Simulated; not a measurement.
Start of a relaxation of tetragonal BaTiO3 strained to zinc-blende GaP (strained as in a stack):

```
CELL_PARAMETERS angstrom
      3.89423     0.00000     0.00000
      0.00000     3.89423     0.00000
      0.00000     0.00000     4.25054
ATOMIC_POSITIONS crystal
  Ba 0.00000 0.00000 0.00875
  Ti 0.50000 0.50000 0.52597
  O  0.50000 0.50000 0.95708
  O  0.00000 0.50000 0.47760
  O  0.50000 0.00000 0.47760
```

These are PBE (plane waves to 420 eV, PAW) values and carry that method's errors. Scalar-relativistic, without spin–orbit coupling; the runs are not spin-polarised. Its k-point mesh 7×7×6, Fermi–Dirac width 0.01 eV.

Held fixed: cell quantities a, b, gamma; free forces relaxed under 0.02 eV/Å.

**Question.** What does it relax into, and how much energy is released?

**Answer.** The energy falls by roughly 0.03 eV, a good part of which comes from resetting the plane-wave basis to the stretched cell rather than from the relaxation itself. The end has space group P4mm, which the start had and the run cannot lower.

```
CELL_PARAMETERS angstrom
      3.89423     0.00000     0.00000
      0.00000     3.89423     0.00000
      0.00000     0.00000     4.44531
ATOMIC_POSITIONS crystal
  Ba 0.00000 0.00000 0.02649
  Ti 0.50000 0.50000 0.53775
  O  0.50000 0.50000 0.94154
  O  0.00000 0.50000 0.47061
  O  0.50000 0.00000 0.47061
```
